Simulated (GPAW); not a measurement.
Input and output of a self-consistent single point for LiI (Fm-3m, 2 atoms in the cell) (GPAW).

Method of the run: LDA (Perdew-Wang 92), GPAW PAW datasets LDA (gpaw-data 1.0.1) (plane waves; GPAW 25.7.0).

```xyz
2
Lattice="0.0000 2.9275 2.9275 2.9275 0.0000 2.9275 2.9275 2.9275 0.0000" Properties=species:S:1:pos:R:3 pbc="T T T"
Li     0.0000     0.0000     0.0000
I      2.9275     2.9275     2.9275
```

Reference input (self-consistent single point, DFT PBE, plane waves, GPAW PAW datasets PBE (gpaw-data 1.0.1)): mode = pw; ecut = 600 eV; xc = PBE; kpts = 8 8 8; mesh shift (steps) = 0 0 0; occupations.name = fixed-uniform; nbands = -4; convergence.density = 1e-05 e/electron; convergence.bands = -2; symmetry.symmorphic = false; symmetry.tolerance = 0.0005; maxiter = 120. This run's input differs from it in these lines:

```diff
@@ -13,3 +13,3 @@
 calc = GPAW(mode={'name': 'pw', 'ecut': 600},
-            xc='PBE',
+            xc='LDA',
             kpts={'size': (8, 8, 8), 'gamma': True},
```

Its files differ too (potentials: GPAW PAW datasets LDA (gpaw-data 1.0.1)).

Output, abridged:

```
     iter     time        total  log10-change:
                         energy   eigst   dens
iter:   1 --:--:--    -6.528263   +0.20
iter:   2 --:--:--    -6.528872   -0.48  -1.40
iter:   3 --:--:--    -6.527666c  -1.38  -1.42
iter:   4 --:--:--    -6.527302c  -2.27  -2.25
iter:   5 --:--:--    -6.527143c  -3.12  -2.43
iter:   6 --:--:--    -6.527071c  -3.83  -2.76
iter:   7 --:--:--    -6.527077c  -4.38  -3.37
iter:   8 --:--:--    -6.527069c  -4.95  -3.21
iter:   9 --:--:--    -6.527069c  -5.62  -4.40
iter:  10 --:--:--    -6.527069c  -6.15  -4.67
iter:  11 --:--:--    -6.527069c  -6.66  -4.73
iter:  12 --:--:--    -6.527069c  -7.18  -4.69
iter:  13 --:--:--    -6.527069c  -7.84c -4.72
iter:  14 --:--:--    -6.527069c  -8.36c -4.73
iter:  15 --:--:--    -6.527069c  -8.93c -5.28c
Converged after 15 iterations.

Dipole moment: (-0.000000, -0.000000, -0.000000) |e|*Ang

Energy contributions relative to reference atoms: (reference = -193583.094024)

Kinetic:        +10.184924
Potential:       -9.960895
External:        +0.000000
XC:              -6.736573
Entropy (-ST):   +0.000000
Local:           -0.014524
SIC:             +0.000000
--------------------------
Free energy:     -6.527069
Extrapolated:    -6.527069

Showing only first 2 kpts
 Kpt  Band  Eigenvalues  Occupancy
  0     2      2.37579    2.00000
  0     3      2.37579    2.00000
  0     4      6.77176    0.00000
  0     5     12.09638    0.00000

  1     2      2.12223    2.00000
  1     3      2.12223    2.00000
  1     4      7.62551    0.00000
  1     5      9.90909    0.00000

Fermi level: 4.52992

Gap: 4.287 eV
Transition (v -> c):
   [... lines left out ...]
Direct/indirect transitions are different
Direct gap: 4.396 eV
Transition at: (s=0, k=0, n=3, [0.00, 0.00, 0.00])
Energy (eV): -6.527069

Forces in eV/Ang:
  0 Li    0.00000   -0.00000   -0.00000
  1 I     0.00000   -0.00000   -0.00000

Stress tensor:
     0.002493    -0.000000    -0.000000
    -0.000000     0.002493    -0.000000
    -0.000000    -0.000000     0.002493
Stress (GPa, Voigt): [ 0.3994  0.3994  0.3994 -0.     -0.     -0.    ]
```

The run converged in 15 iterations. GPAW prints stress with tension positive. Against the reference run the pressure goes from 2.05 to -0.40 GPa and the gap on the mesh goes from 4.369 to 4.287 eV.

The starting cell comes from a database of computed structures (which also holds hypothetical and non-ambient phases and stackings), without a prior relaxation at this level. Its lattice was rescaled by a random factor within 2.5 % of one. Spin-orbit coupling is off.
